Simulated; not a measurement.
Band-edge transport in monolayers: compounds that share space group Pmn2_1 and stoichiometry, HSE06, rigid bands run with an electronic-structure code; geometry: cell and atoms relaxed with PBE. The SnO sheet is hypothetical in this GeS-type structure; known SnO has tetragonal, litharge-type layers.

```csv
Compound,cell volume per atom with vacuum (Å³),band gap,electron conductivity mass
monolayer SnS,83.0,(withheld),0.21 mₑ
monolayer SnSe,89.7,1.37 eV,0.145 mₑ
monolayer SnO,77.7,3.44 eV,(withheld)
monolayer GeS,76.9,(withheld),0.34 mₑ
monolayer GeSe,80.0,1.57 eV,0.178 mₑ
```

**Question.** Fill in the missing entries.

**Answer.** 
- monolayer SnS, band gap: 2.08 eV
- monolayer SnO, electron conductivity mass: 0.66 mₑ
- monolayer GeS, band gap: 2.48 eV

Masses are for dilute carriers at 300 K, harmonic means over the two in-plane directions. Spin-orbit coupling is left out.
